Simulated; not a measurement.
Defect migration in silicon strained by +1.5 % along x and y, z held: interstitial Si, neutral cell. All values below come from PBE, PAW (plane waves to 420 eV).

Cell of 64 host sites held at the strained lattice (strain from the relaxed PBE one, atoms relaxed); a 2×2×2 k-point mesh shifted by half a step; Fermi-Dirac width 0.01 eV, spin-restricted; finite-size errors left in. Static, classical nuclei. The charge state is imposed; whether it is stable for some Fermi level was not computed. Sites that were not tried may lie lower. The start lies 0.046 eV above the lowest site run (PBE).

Barriers: single points on a 3×3×3 k-point mesh shifted by half a step at the bands' geometries.

Relaxed starting cell (atoms counted from 1):

```
Si
1.0
   11.10410     0.00000     0.00000
    0.00000    11.10410     0.00000
    0.00000     0.00000    10.94000
Si
65
Direct
  0.99548   0.00047   0.24930
  0.99860   0.00035   0.74936
  0.99847   0.49979   0.24982
  0.00012   0.49898   0.74837
  0.50786   0.99936   0.24992
  0.50067   0.00023   0.74840
  0.50064   0.49911   0.24964
  0.50055   0.50052   0.75028
  0.12379   0.37708   0.12475
  0.12453   0.37400   0.62320
  0.11217   0.87302   0.12172
  0.12393   0.87525   0.62631
  0.62670   0.37650   0.12488
  0.62512   0.37552   0.62504
  0.62801   0.87408   0.12405
  0.62689   0.87551   0.62571
  0.99844   0.25184   0.00077
  0.00319   0.24705   0.49624
  0.99548   0.74461   0.99448
  0.99870   0.75130   0.50091
  0.50567   0.25482   0.99447
  0.49894   0.25156   0.50087
  0.49768   0.75259   0.00194
  0.50591   0.74434   0.50467
  0.12972   0.12058   0.36988
  0.12148   0.12877   0.87268
  0.12160   0.62331   0.37745
  0.12603   0.62313   0.87266
  0.62690   0.12858   0.37749
  0.62710   0.12423   0.87266
  0.62733   0.62294   0.37373
  0.62330   0.62694   0.87638
  0.25046   0.00000   0.99033
  0.25012   0.00015   0.50424
  0.25005   0.49931   0.99946
  0.24982   0.49984   0.50050
  0.75092   0.00022   0.99948
  0.75047   0.00041   0.50049
  0.74951   0.50074   0.99895
  0.75136   0.49889   0.49977
  0.37499   0.37673   0.37541
  0.37480   0.37624   0.87353
  0.37793   0.87213   0.38893
  0.37608   0.87419   0.87110
  0.87624   0.37398   0.37526
  0.87454   0.37569   0.87438
  0.87356   0.87523   0.37538
  0.87399   0.87545   0.87355
  0.24983   0.25480   0.24931
  0.24990   0.25163   0.74936
  0.25072   0.74246   0.24984
  0.24999   0.74962   0.74840
  0.75038   0.25177   0.24983
  0.75123   0.25015   0.74836
  0.75120   0.74956   0.24961
  0.74973   0.74968   0.75030
  0.37742   0.13819   0.12183
  0.37503   0.12631   0.62631
  0.37611   0.62231   0.12404
  0.37473   0.62340   0.62573
  0.87317   0.12650   0.12475
  0.87623   0.12574   0.62322
  0.87382   0.62351   0.12487
  0.87474   0.62510   0.62506
  0.30334   0.94705   0.19643
```

End state 1 differs by these moves (Å; atoms that move under 0.08 Å are left out):

| atom | element | Δx | Δy | Δz |
|---|---|---|---|---|
| 5 | Si | -0.01 | -0.08 | 0.09 |
| 11 | Si | 0.07 | -0.05 | -0.02 |
| 13 | Si | 0.05 | 0.05 | -0.05 |
| 24 | Si | -0.07 | 0.04 | -0.05 |
| 25 | Si | -0.07 | 0.00 | 0.06 |
| 33 | Si | -0.10 | -0.10 | 0.03 |
| 43 | Si | -0.07 | 0.01 | -0.15 |
| 49 | Si | -0.08 | 0.03 | 0.09 |
| 51 | Si | -0.04 | 0.07 | -0.02 |
| 57 | Si | 0.84 | 0.72 | 0.77 |
| 65 | Si | -0.07 | 1.11 | -0.04 |

Question: What is the computed forward and backward barriers to end state 1 (PBE, PAW)?

Answer: forward 0.24 eV, backward 0.28 eV; at the saddle point atom 57 has neighbours Si at 2.28, Si at 2.32, Si at 2.34, Si at 2.56 Å. The saddle point's order was not checked.
